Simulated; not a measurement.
**Band gap of MoSe2 (P6₃/mmc, No. 194; start mp-1018807) at several levels of theory**

No measured value is used here. The layers are stacked with Mo directly above Mo (2Ha, as in NbSe2), not with Mo above Se as in the common 2H form of MoSe2, which has the same space group.

| level (code) | value (eV) | cell (Å³/atom) |
|---|---|---|
| LDA | 0.86 | 19.79 |
| PBE | 1.44 | 24.85 |
| PBEsol | 1.11 | 20.98 |
| PBE-D3(BJ) | 0.83 | 19.98 |
| PBE-D4 | 0.86 | 20.15 |

Computed values are for a static lattice. Levels without +SOC have no spin–orbit coupling; where heavier elements are present it shifts gaps, mostly down, and can invert bands.  LDA, PBE, PBEsol, PBE-D3(BJ), PBE-D4: the gap is read on the k mesh or supercell of the run alone and can be too large. LDA, PBE, PBEsol, PBE-D3(BJ), PBE-D4: the relaxation could not lower the start's symmetry, so the cell can be a saddle point above a distorted one. Each level is taken at its own relaxed cell. The program's density-functional and Hartree–Fock values are scalar-relativistic unless marked +SOC, with PAW data made under PBE.

A start named mp-… is a Materials Project structure, which can be a computed phase never made.

The program is an electronic-structure code.
